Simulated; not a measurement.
(CsGeBr3)n/(CsCaBr3)m (001) superlattices, cubic perovskite type

Atoms and period relaxed at a fixed in-plane lattice; gaps on the mesh and listed points. Materials are held in the type named, stable or not. Perovskites are cubic and untilted by symmetry.

Level of theory: PBE (plane waves to 420 eV, PAW). Spin–orbit coupling is left out; PBE gaps are too small against experiment.

| n/m | in-plane lattice | period (Å) | PBE gap (eV) |
|---|---|---|---|
| 1/1 | CsCaBr3 | 11.35 | 1.61 |
| 1/4 | CsCaBr3 | 28.65 | 1.65 |
| 1/5 | CsGeBr3 | 34.85 | 1.48 |
| 1/7 | CsGeBr3 | 46.51 | 1.48 |
| 4/4 | CsGeBr3 | ___ | 0.97 |

**Question.** Fill in the missing entries.

**Answer.** 
- 4/4, period (Å): 45.81
